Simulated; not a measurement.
Formation energy of CoSi (P2₁3) from the elements: levels of theory

Consider the formation energy of CoSi (P2₁3) from the elements. Reaction: Co (hcp) + Si (diamond) → CoSi (P2₁3). A negative value means that the right-hand side lies lower. The value is per atom of the solid.

CoSi (P2₁3), 8 atoms in the cell; spin state with PBE: no moments. Conventional cell: a = 4.431 Å, b = 4.431 Å, c = 4.431 Å, α = 90.00°, β = 90.00°, γ = 90.00°.

Co (hcp, P6₃/mmc), 2 atoms in the cell; spin state with PBE: parallel moments, net moment 3.2 μB a cell.

Setting: static, neutral cells (PAW) whose structures rest at the PBE level. The program runs with its PAW set soft_1. Other levels take these structures, unless marked own geometry. The lattices are those relaxed with PBE, so at other levels the solids can be strained, which adds to the spread. A dispersion term (D3(BJ), or D4 for r2SCAN) was computed beside these levels and is taken off wherever the name lacks it. Spin states are those reached from the starting moments, not proven ground states. The state moves with the level: Co (hcp) has a net moment of 3.5 μB with r2SCAN+D4 and 3.2 μB with PBE. The state moves with the level: Co (hcp) has a net moment of 3.5 μB with r2SCAN (own geometry) and 3.2 μB with PBE.

```json
[
 {"Functional": "PBE", "value (eV/atom)": "-0.60"},
 {"Functional": "PBE+D3(BJ)", "value (eV/atom)": "-0.73"},
 {"Functional": "LDA", "value (eV/atom)": "(withheld)"},
 {"Functional": "PBEsol", "value (eV/atom)": "-0.73"},
 {"Functional": "RPBE", "value (eV/atom)": "-0.55"},
 {"Functional": "r2SCAN+D4", "value (eV/atom)": "-0.53"},
 {"Functional": "r2SCAN (own geometry)", "value (eV/atom)": "-0.49"}
]
```

Question: Fill in the missing entries.

Answer: 
- LDA, value (eV/atom): -0.78

The levels span 0.29 eV/atom, from LDA (-0.78) to r2SCAN (own geometry) (-0.49).

Rough cost of one single point on CoSi (P2₁3), against PBEsol's on the same shared machine and with each level's own mesh and cutoff: r2SCAN about 6 times.
